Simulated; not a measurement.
The (100) surface of silicon, 2x1 dimers with I on every atom (bottom of the slab: monofluoride dimers)

All values below come from HSE06, at the PBE geometry (plane waves to 420 eV, PAW).

Set-up: 20 atoms, 13.4 Å thick at the start with caps and adatoms (thin: gaps and levels are the slab's own); mesh 2x4x1; 0.025 eV smearing; dipole correction on; single point; on the structure that PBE left under its start's symmetry; no spin, no spin-orbit, no U. It is one candidate, not shown to be the stable structure of the face.

The gap of the slab on its k-mesh is 1.34 eV and the highest filled level below the top vacuum level is 5.57 eV. The cost is about 40 core-minutes (a rough figure).
